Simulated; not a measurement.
The starting structures come from a database of crystals and need not be the phases stable at ambient conditions.

 Where the default PAW files enter, the runs use the earlier of the program's two default sets.

Tunnelling through a barrier is set by its complex band structure: the current falls as exp(−2κd) with the smallest κ.

Consider the following.

```
CELL_PARAMETERS angstrom
      5.07175     0.00000     0.00000
      0.00000     7.17254     0.00000
      0.00000     3.58627     3.65946
ATOMIC_POSITIONS crystal
  Sn 0.50000 0.00000 0.50000
  Sn 0.00000 0.50000 0.00000
  Sn 0.50000 0.50000 0.50000
  Sn 0.00000 0.00000 0.00000
  O  0.16110 0.66110 0.50000
  O  0.83890 0.33890 0.50000
  O  0.66110 0.83890 0.00000
  O  0.33890 0.16110 0.00000
  O  0.83890 0.16110 0.17780
  O  0.16110 0.83890 0.82220
  O  0.33890 0.33890 0.32220
  O  0.66110 0.66110 0.67780
```

Space group of this cell: P2_1/c. The cell is strained (lengths across the current scaled by 0.98, ions clamped); by r2SCAN its mean pressure is -0.7 GPa.

Transport runs along the normal of the first two printed cell vectors.

No gap correction and no spin-orbit coupling; mid-gap values are interpolated between computed energies.

Question: State the band gap and the smallest decay constant κ at mid-gap according to r2SCAN.

Answer: Gap 1.54 eV on a 6×6×8 mesh; κ = 0.151 1/Å, at the zone centre.
